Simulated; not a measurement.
LaAs with two functionals, As → B

Take LaAs in the rock salt structure (space group Fm-3m, No. 225; a = 6.1943 Å; a model cell) as the base.

(Cell as relaxed with PBE.)

Levels (PAW): PBE (420 eV, without spin-orbit coupling); r2SCAN (500 eV, spin-orbit coupling left out).

Each level relaxes its own structure.

```csv
base,PBE,r2SCAN
volume per atom,29.71 Å³,29.81 Å³
lattice parameter a,6.194 Å,6.201 Å
band gap,zero,0.08 eV
```

Perturbation: B takes the place of As on all its sites; the structure is relaxed again.

| quantity | PBE | r2SCAN |
|---|---|---|
| lattice parameter a | 5.672 Å | (withheld) |
| band gap | zero | (withheld) |

What does r2SCAN give?


- lattice parameter a, r2SCAN: 5.701 Å
- band gap, r2SCAN: zero

PBE's lattice parameter a lies 0.029 Å below r2SCAN's (0.5 %); the two agree on the band gap. Neither level is exact; r2SCAN is the comparison here, not a measurement.

Stability against distortions was not tested. As relaxed here, LaB is a hypothetical phase, not in the database extracts checked. All final runs are without spin polarisation. A zero or small gap of LaAs can be the functional's error rather than a property of the material.
